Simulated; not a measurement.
The reference is MoSe₂ (space group P6_3/mmc, No. 194; a = 3.305 Å, c = 13.091 Å; layered, stacked along the Cartesian z axis).

The values are results of r2SCAN+rVV10, no SOC, earlier PAW set, not measurements.

Carriers are added at fixed cell with a uniform background; the Fermi–Dirac width is that of 300 K.

One change was made to it. Results:

The Fermi level relative to the doped band's edge (positive inside the band; to 0.05 eV) amounts to +0.55 eV; the gap between the host's bands increases by 0.02 eV, from 0.99 eV to 1.01 eV; the gap character is still indirect, Γ → k = (0.188, 0.188, 0) in the run's primitive reciprocal basis.

### Question
Which of these changes matches the shifts?
A) electrons 3.0×10^21 cm⁻³
B) holes 3.0×10^21 cm⁻³
C) electrons 5.0×10^21 cm⁻³

### Answer
B, holes 3.0×10^21 cm⁻³. For comparison, the gap between the host's bands in the other runs: electrons 3.0×10^21 cm⁻³ gives 0.96 eV; electrons 5.0×10^21 cm⁻³ gives 0.95 eV.

Charged cell with a jellium background: band edges are those of the host's band count, energies are not comparable with the neutral cell, and many-body gap narrowing is missing. Whether these cells are dynamically stable was not tested.
